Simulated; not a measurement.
Take Ge in the diamond structure (space group Fd-3m, No. 227; a = 5.7001 Å) as the base.

The change: cell and atoms relaxed at P = 3 GPa.

Levels (PAW): PBE-D3(BJ) (420 eV, without spin-orbit coupling); PBE+SOC (420 eV, noncollinear with spin-orbit coupling).

The geometry is relaxed with PBE-D3(BJ).

| Item | Result |
|---|---|
| PBE-D3(BJ) valence-band top at Γ | 0.00, 0.00, 0.00 eV |
| PBE-D3(BJ) lowest conduction level above the VBM at special points | Γ 0.22 eV; L 0.24 eV; X 0.72 eV; U 1.14 eV |
| PBE-D3(BJ) width of the top valence band | 4.00 eV |

Task: How does going to PBE+SOC change the valence-band top at Γ, lowest conduction level above the VBM at special points and width of the top valence band?

Result: The valence-band top at Γ (three highest Kramers pairs, from the VBM) changes from 0.00, 0.00, 0.00 eV to 0.00, 0.00, -0.30 eV; the lowest conduction level above the VBM at special points goes from Γ 0.22 eV; L 0.24 eV; X 0.72 eV; U 1.14 eV to Γ 0.12 eV; L 0.15 eV; X 0.63 eV; U 1.05 eV; the width of the top valence band grows by 0.06 eV, from 4.00 eV to 4.06 eV. The threefold valence maximum splits by Δso ≈ 0.30 eV.

Single-point levels were not relaxed again; they use the geometry named. The spin-orbit shifts are approximate. Each relaxation kept the symmetry of its starting cell; stability was not tested. The base started in C2/m and relaxed to Fd-3m at this level.
